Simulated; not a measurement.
## Pt, response to strain

Consider Pt in the fcc (Cu type) structure (space group Fm-3m, No. 225; a = 3.9198 Å; relaxed with 0.1 eV smearing).

Strains are applied to the cell and any free atomic positions relax.

Level of theory: PBEsol (PAW, spin-orbit coupling left out).

Candidates:
(a) isotropic strain −3.00 %
(b) isotropic strain −1.00 %
(c) isotropic strain +0.50 %
(d) isotropic strain −1.50 %
(e) isotropic strain −2.50 %

Notes on the quantities. energy relative to the base: free energy F.

Order them by energy relative to the base, highest first.

(a) isotropic strain −3.00 % (+124 meV/atom), (e) isotropic strain −2.50 % (+84 meV/atom), (d) isotropic strain −1.50 % (+29 meV/atom), (b) isotropic strain −1.00 % (+13 meV/atom), (c) isotropic strain +0.50 % (+3.0 meV/atom)

Stability against distortions was not tested. All final runs are without spin polarisation.
